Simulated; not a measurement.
Consider Mg₂Si (space group Fm-3m, No. 225; a = 6.3397 Å). Axes: x, y, z lie along the cube axes.

Level of theory: Kohn–Sham DFT with the r2SCAN functional, run with PAW and 500 eV plane waves, no spin-orbit coupling, earlier PAW set.

Base values:

```
Property                             Value
---------------------  -------------------
Valence-band top at Γ  0.00, 0.00, 0.00 eV
Band gap                           0.45 eV
```

One thing is altered: uniaxial strain ε_xx = +2.38 %, all other strain components held at zero, atoms relaxed at fixed cell.

Problem. Estimate the effect on the valence-band top at Γ, stress, energy relative to the base and band gap.

Solution. The valence-band top at Γ (three highest levels, from the VBM) becomes 0.00, 0.00, -0.11 eV (base: 0.00, 0.00, 0.00 eV); the stress (xx, yy, zz, yz, xz, xy; compression positive) is (-2.90, -0.49, -0.49, 0.00, 0.00, 0.00) GPa; the energy rises by 4.6 meV/atom; the band gap drops by 0.05 eV (0.45 eV → 0.40 eV).

Whether these cells are dynamically stable was not tested.
